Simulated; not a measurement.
System: quartz-high SiO2 (high-temperature phase). Method: PBE (PAW).

Settings: plane-wave cutoff 520 eV, scalar-relativistic PAW data made under PBE.

Computed at the level's own relaxed cell.

Q: Predict the lattice constant a and c axis length.

A: 
* **lattice constant a**: 5.106 Å
* **c axis length**: 5.585 Å

Note: symmetry holds this phase in the static calculation, where it need not be a minimum; held by symmetry at 0 K, a high-temperature phase can be a saddle point; the volume lies 6 % above that of the published cell.

Computed values are for the static lattice.

It cost roughly 2.4 core-minutes of CPU time.

The program is an electronic-structure code.
